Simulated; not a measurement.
The parent structure is CuCl in the zinc blende structure (space group F-43m, No. 216).

```xyz
2
Lattice="0.0000 2.7120 2.7120 2.7120 0.0000 2.7120 2.7120 2.7120 0.0000" Properties=species:S:1:pos:R:3 pbc="T T T"
Cl     4.0680     4.0680     4.0680
Cu     0.0000     0.0000     0.0000
```

Cartesian axes are those of the cell as printed.

All numbers come from plane-wave PAW DFT at the PBE level (unnamed code 420 eV), no spin-orbit coupling.

Before the change:

* **Valence-band top at Γ**: 0.00, 0.00, 0.00 eV
* **Band gap**: 0.53 eV

Now apply this change: a free-standing slab of 4 layers (8 atoms, 2 a layer) is cut normal to [110], with 15 Å of vacuum and the in-plane cell held at bulk.

Problem. Predict the new change of the spacing d12 from its bulk value of 1.918 Å.

Solution. The change of the spacing d12 from its bulk value of 1.918 Å comes out as -12.8 %.

Problem. Estimate the effect on the valence-band top at Γ.

Solution. The valence-band top at Γ (three highest levels, from the VBM) goes from 0.00, 0.00, 0.00 eV to 0.00, -0.07, -0.38 eV.

Problem. Estimate the effect on the band gap.

Solution. The band gap goes up by 1.245 eV, from 0.53 eV to 1.77 eV.

Stability against distortions was not tested. No Hubbard U is applied. The final runs are not spin-polarised.
